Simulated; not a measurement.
Band-edge transport in semiconductors and insulators: MoS2 (P6_3/mmc) under several functionals (unnamed code without spin-orbit coupling). The layers are stacked with Mo directly above Mo, as in 2H-NbS2, unlike natural molybdenite, which has the same space group. The PBE cell:

```cif
data_Mo2S4
_chemical_formula_sum 'Mo2 S4'
_space_group_name_H-M_alt 'P63/mmc'
_space_group_IT_number 194
_space_group_name_Hall '-P 6c 2c'
_cell_length_a 3.15577
_cell_length_b 3.15577
_cell_length_c 12.12054
_cell_angle_alpha 90.000
_cell_angle_beta 90.000
_cell_angle_gamma 120.000
loop_
_atom_site_label
_atom_site_type_symbol
_atom_site_symmetry_multiplicity
_atom_site_Wyckoff_symbol
_atom_site_fract_x
_atom_site_fract_y
_atom_site_fract_z
_atom_site_occupancy
Mo1 Mo 2 b 0.00000 0.00000 0.25000 1
S1 S 4 f 0.33333 0.66667 0.12109 1
```

```tsv
Functional	cell relaxed with	volume (Å³/atom)	band gap	electron conductivity mass	hole conductivity mass	Seebeck coefficient, n-type 1e19 cm⁻³
PBE	PBE+d3bj	17.42	0.82 eV	0.68 mₑ	0.75 mₑ	-399 μV/K
r2SCAN	PBEsol+d3bj	16.37	___	___	___	___
```

Problem. Given the cheaper levels, estimate the r2SCAN row.

Solution. 
- r2SCAN, band gap: 0.68 eV
- r2SCAN, electron conductivity mass: 0.60 mₑ
- r2SCAN, hole conductivity mass: 0.60 mₑ
- r2SCAN, Seebeck coefficient, n-type 1e19 cm⁻³: -383 μV/K

For the band gap, PBE gives 0.82 eV and r2SCAN 0.68 eV: PBE lies 20 % above. Each is on its own cell, so the difference isn't the functional's alone.

Masses are for dilute carriers at 300 K, harmonic means over directions unless an axis is named. Seebeck coefficients are for the stated density at 300 K, with one relaxation time for all states and whether or not that doping can be reached. Spin-orbit coupling is left out.

PBEsol with a dispersion correction tends to overbind, so the cell can be several per cent short, in bad cases over ten, which usually narrows a gap: MoS2 (P6_3/mmc).
